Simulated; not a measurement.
Base system: Ta in the bcc (W type) structure (space group Im-3m, No. 229).

```yaml
crystal:
  lattice:
    - [-1.65242, 1.65242, 1.65242]
    - [1.65242, -1.65242, 1.65242]
    - [1.65242, 1.65242, -1.65242]
  atoms:
    - { symbol: Ta, position: [0.00000, 0.00000, 0.00000] }
```

The other end (x = 1) is V in the bcc (W type) structure (space group Im-3m, No. 229): 13.27 Å³/atom, gap zero.

Level of theory: plane-wave PAW DFT at the r2SCAN level (unnamed code 500 eV), no spin-orbit coupling.

Before the change:

- Volume per atom: 18.05 Å³

The change: V replaces 66.7 % of the Ta, ordered in a cell of 3 atoms (starting symmetry I4/mmm) and fully relaxed.

Tabulated Pauling electronegativity and covalent radius: Ta 1.50, 1.70 Å; V 1.63, 1.53 Å.

Starting cell:

```xyz
3
Lattice="0.0000 -3.0976 0.0000 0.0000 0.0000 -3.0976 4.6464 1.5488 1.5488" Properties=species:S:1:pos:R:3 pbc="T T T"
V      0.0000     0.0000     0.0000
V      3.0976     0.0000     0.0000
Ta     1.5488    -1.5488    -1.5488
```

Q: Estimate the effect on the volume per atom and mixing energy.

A: The volume per atom shrinks by 3.15 Å³, from 18.05 Å³ to 14.90 Å³; the mixing energy comes out as +0.02 eV/atom (to 0.01 eV only: unlike meshes or grids).

Each cell is one ordered arrangement of few atoms, which overstates ordering effects compared with a random alloy. Whether these cells are dynamically stable was not tested. Seeded moments were not kept for x(V) = 0.667, 3 atoms, I4/mmm and Ta → V. The final runs are not spin-polarised. An odd electron count without spin: TaV2.
